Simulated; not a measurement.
Adsorption energy and surface dipole of H on the (100) surface of germanium (p(2x2) alternately buckled dimers; a constructed slab, bottom: dihydride, held), one in a cell of 66 Å², started at the site 'bridge Ge-Ge (span 4.1 Å)', worked from the runs' numbers; total energies count from the potentials' own zero.

The numbers are results of PBE (plane waves to 420 eV, PAW), not measurements.

Model: 41-atom slab, 11.3 Å thick at the start with caps and adatoms under the adsorbate (thin: gaps and levels are the slab's own), 3x3x1 mesh, Fermi-Dirac 0.01 eV, dipole correction, 24 atoms held, the rest relaxed; no symmetry held; spin-polarised, no spin-orbit, no U, no dispersion correction. The slab shows no gap over 0.04 eV on its mesh. The starting moment vanished. At the end it is bonded to Ge. In PBE this state lies 0.03 eV over the lowest of the starts that converged ('top Ge #2').

```json
[
 {"quantity": "slab with the adsorbate", "value": "-137576.393 eV"},
 {"quantity": "clean slab, same cell and mesh", "value": "-137560.350 eV"},
 {"quantity": "reference, ½ H2(g)", "value": "-15.872 eV"},
 {"quantity": "area of the cell", "value": "66.36 Å²"},
 {"quantity": "change of the step from the bottom to the top vacuum level", "value": "-0.040 eV"}
]
```

Task: What is the adsorption energy against this reference?

Result: E(slab + adsorbate) − E(slab) − E(reference) = -0.17 eV, so in this state the adsorbate is more stable than in the reference, at a coverage of 1.51 a nm².
